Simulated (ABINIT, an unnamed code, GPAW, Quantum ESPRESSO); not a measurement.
## CrB (Cmcm, 4 atoms in the cell) computed with different codes at matched settings

Self-consistent single point.

```xyz
4
Lattice="1.4517 -3.8991 0.0000 1.4517 3.8991 0.0000 0.0000 0.0000 2.9019" Properties=species:S:1:pos:R:3 pbc="T T T"
Cr     1.4517    -2.7654     2.1765
Cr     1.4517     2.7654     0.7255
B      1.4517    -0.5064     2.1765
B      1.4517     0.5064     0.7255
```

Shared settings, as the unnamed code writes them: kpoints.mp_grid.grid = 5 5 4; scf.occupations.method = fermi_dirac; scf.occupations.width = 0.1 eV. Potentials and cutoffs stand in the table.

| code | model | pressure (GPa) | largest force (eV/Å) | cutoff |
|---|---|---|---|---|
| Quantum ESPRESSO | PBEsol, GBRV 1.5 ultrasoft (PBESOL) pseudopotentials | -2.62 | 0.051 | 50 Ry |
| ABINIT | PBEsol, norm-conserving pseudopotentials (PseudoDojo nc-sr-04 PBEsol standard) | -2.13 | 0.055 | 47 Ha |
| unnamed code | PBEsol, default PAW files made with PBE | -2.86 | 0.060 | default |
| GPAW | PBEsol, GPAW PAW datasets PBEsol (made by gpaw-setup) | – | 0.039 | 950 eV |

Size of the force on each atom (eV/Å): Sizes of forces hide their directions.

```json
[
 {"code": "Quantum ESPRESSO", "Cr1": "0.051", "Cr2": "0.051", "B3": "0.042", "B4": "0.042"},
 {"code": "ABINIT", "Cr1": "0.043", "Cr2": "0.043", "B3": "0.055", "B4": "0.055"},
 {"code": "unnamed code", "Cr1": "0.060", "Cr2": "0.060", "B3": "0.038", "B4": "0.038"},
 {"code": "GPAW", "Cr1": "0.039", "Cr2": "0.039", "B3": "0.001", "B4": "0.001"}
]
```

A dash marks a value that a program does not give, or that is left out as unsure.

On the unnamed code's run: spin polarisation is off.

The spread over the programs that give each value: pressure within 0.73 GPa; largest force within 0.021 eV/Å.

The unnamed code's pressure is given at a fixed set of plane waves, as the other plane-wave codes print theirs; with its correction for the finite basis it is -2.66 GPa. The pressure of GPAW is left out: its cutoff lies under the one at which its stress was checked. In the force vectors, GPAW (by 0.086) lies more than 0.08 eV/Å from the median of the plane-wave programs: its forces on Cr point the other way, which the spread of the sizes hides.

On the base mesh (8 8 8) the same programs gave: the unnamed code pressure -2.91 GPa; Quantum ESPRESSO pressure -2.67 GPa; ABINIT pressure -2.18 GPa. The forces are not converged on the 5 5 4 mesh: the unnamed code's force on each Cr atom is 0.060 eV/Å there and 0.011 eV/Å on 8 8 8.

The starting cell comes from a database of computed structures (which also holds hypothetical and non-ambient phases and stackings), without a prior relaxation at this level.

Left out of this page: CP2K (on another mesh); Elk (not drawn, or without a comparable value).

Keys are those of the unnamed code.
